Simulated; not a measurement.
Seebeck coefficient (μV/K, mean over directions) of p-type SnS2 (P-3m1) against carrier density, PBEsol+D3BJ, rigid bands. Computed gap 0.95 eV; densities at which minority carriers matter at this gap, or further valleys turn the trend, are left out. Conductivity mass 0.65 mₑ (harmonic mean over directions), N_v = 1.3e20 cm⁻³ at 300 K.

```
hole density  300 K  500 K
------------  -----  -----
1e17 cm⁻³       798    ___
1e18 cm⁻³       599    655
3e18 cm⁻³       505    561
1e19 cm⁻³       401    457
3e19 cm⁻³       307    363
1e20 cm⁻³       205    260
3e20 cm⁻³       ___    172
1e21 cm⁻³        55    ___
```

Task: What belongs in the gaps?

Result: 
- 1e17 cm⁻³, 500 K: 854
- 3e20 cm⁻³, 300 K: 119
- 1e21 cm⁻³, 500 K: 97

Rigid bands with a gap fixed in temperature, one relaxation time for all states, no polarons or phonon drag, and whether or not such doping can be reached. Spin-orbit coupling is left out; where it splits the top of the valence band, N_v and the p-type Seebeck coefficient come out somewhat high without it. Geometry: cell and atoms relaxed with PBEsol+D3(BJ).

PBEsol with a dispersion correction tends to overbind, so the cell can be several per cent short, in bad cases over ten, which usually narrows a gap: SnS2 (P-3m1).
